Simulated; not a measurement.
AlAs under load (space group Imm2), PBEsol with spin-orbit coupling, rigid bands. Condition of this run: uniaxial stress along [110] of -2 GPa (compression positive) (the target of the relaxation). Band gap 1.12 eV, N_c = 6.31e18 cm⁻³ and N_v = 8.80e18 cm⁻³ at 300 K, conductivity masses along x (a = (0.03, 2.86, 2.81) Å; b = (2.86, 0.03, 2.81) Å; c = (2.89, 2.89, 0.00) Å) of 0.262 mₑ (electrons) and 0.524 mₑ (holes). Take k_BT = 0.02585 eV.

What built-in voltage has an abrupt junction with N_A = 1e16 and N_D = 1e17 cm⁻³, all dopants ionised?

V_bi = E_g/e − (k_BT/e) ln(N_c N_v/(N_A N_D)) = 1.12 − 0.02585 × 10.92 = 0.84 V, for the computed gap.

A film of it is 3 nm thick, with its normal along x. Estimate the confinement energies in an infinite well.

ħ²π²/(2m t²) = 0.376 eV·nm²/(m/mₑ × t²) gives 159 meV for electrons and 79.7 meV for holes, so the gap would widen to about 1.36 eV. Finite barriers and nonparabolic bands lower this, and with several valleys or bands the heaviest mass along the normal sets the lowest level, not this average.

What thermal injection velocity √(2k_BT/πm) limits a ballistic channel along x?

1.05e7 cm/s for electrons and 7.43e6 cm/s for holes, a ratio of √(m_h/m_e) = 1.41, for dilute carriers.

Rigid bands with the computed gap; masses take one relaxation time for all states.
